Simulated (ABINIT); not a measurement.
Input and output of a self-consistent single point for AlN (R3m, 2 atoms in the cell) (ABINIT).

Level of theory: PBEsol, norm-conserving pseudopotentials (PseudoDojo nc-sr-04 PBEsol standard) (plane waves; ABINIT).

```
AlN
1.0
    0.00000     2.20095     2.20095
    2.20095     0.00000     2.20095
    2.20095     2.20095     0.00000
Al N
1 1
Cartesian
  0.02887   0.02887   0.02887
  1.10048   1.10048   1.10048
```

Reference input (self-consistent single point, DFT, PBEsol, plane waves, norm-conserving pseudopotentials (PseudoDojo nc-sr-04 PBEsol standard)): pseudos = [Al.upf, N.upf]; ecut = 42 Ha; ixc = -116133; occopt = 3; tsmear = 0.05 eV; ngkpt = 6 6 6; nshiftk = 1; shiftk = 0 0 0; potentials = PseudoDojo nc-sr-04 PBEsol standard; nband = 9; kptopt = 1; nstep = 60. This run's input differs from it in these lines:

```diff
@@ -21,3 +21,3 @@
 kptopt 1
-ngkpt 6 6 6
+ngkpt 15 15 15
 nshiftk 1
```

Output (repeated stretches shortened):

```
--- !BeginCycle
solver: {iscf: 7, nstep: 60, nline: 4, wfoptalg: 0, }
tolerances: {tolvrs: 1.00E-12, }
...

     iter   Etot(hartree)      deltaE(h)  residm     vres2
 ETOT  1  -12.601987726729    -1.260E+01 1.602E-01 7.140E+02
 ETOT  2  -12.638662423575    -3.667E-02 2.657E-02 5.765E+02
 ETOT  3  -12.762272315188    -1.236E-01 5.442E-03 1.414E+00
 ETOT  4  -12.762483007681    -2.107E-04 3.266E-03 1.229E-02
 ETOT  5  -12.762484109272    -1.102E-06 2.034E-03 8.014E-04
   [... 2 lines left out ...]
 ETOT  8  -12.762484213219    -8.120E-12 7.193E-04 4.448E-08
 ETOT  9  -12.762484213228    -9.310E-12 2.767E-04 2.225E-09
 ETOT 10  -12.762484213229    -6.466E-13 2.973E-04 1.168E-11
 ETOT 11  -12.762484213229    -4.494E-13 1.005E-04 3.317E-14
 At SCF step   11       vres2   =  3.32E-14 < tolvrs=  1.00E-12 =>converged.

 Cartesian components of stress tensor (hartree/bohr^3)
  sigma(1 1)=  1.02685238E-04  sigma(3 2)= -7.02311260E-05
  sigma(2 2)=  1.02685238E-04  sigma(3 1)= -7.02311260E-05
  sigma(3 3)=  1.02685238E-04  sigma(2 1)= -7.02311260E-05

 ----iterations are completed or convergence reached----

 reduced coordinates (array xred) for    2 atoms
       0.006558000000      0.006558000000      0.006558000000
       0.250000000000      0.250000000000      0.250000000000
 cartesian forces (eV/Angstrom) at end:
    1     -0.45291962272007    -0.45291962272007    -0.45291962272007
    2      0.45291962272007     0.45291962272007     0.45291962272007
 frms,max,avg= 4.5291962E-01 4.5291962E-01   1.347E-08  1.347E-08  1.347E-08 e/A
   [... lines left out ...]
 Fermi (or HOMO) energy (eV) =   6.83774   Average Vxc (eV)= -10.80928
   [... lines left out ...]
total_energy        : -1.27624842132295E+01
total_energy_eV     : -3.47284856933377E+02
band_energy         :  1.41254788309534E-01
...

-Cartesian components of stress tensor (GPa)         [Pressure= -3.0211E+00 GPa]
- sigma(1 1)=  3.02110348E+00  sigma(3 2)= -2.06627072E+00
- sigma(2 2)=  3.02110348E+00  sigma(3 1)= -2.06627072E+00
- sigma(3 3)=  3.02110348E+00  sigma(2 1)= -2.06627072E+00

 Calculation completed.
```

The run converged in 11 iterations. Against the reference run the free energy stays essentially unchanged (within 1 meV/atom), the pressure stays at -3.02 GPa, the largest force moves little (0.785 to 0.784 eV/Å) and the gap on the mesh goes from 3.101 to 3.169 eV.

The starting cell has typed, rounded lattice constants, without a prior relaxation at this level. Its lattice was rescaled by up to half a per cent. The structure is zinc blende, not AlN's stable wurtzite phase, and one atom was moved a little off its site on purpose, which lowers the symmetry to R3m. With a pressure of about -3 GPa the cell is away from its equilibrium volume at this level. Another mesh or the band path of this cell gives a smaller gap, so this value is not converged in the mesh.

Cost on one core of a shared machine: roughly 4 min.
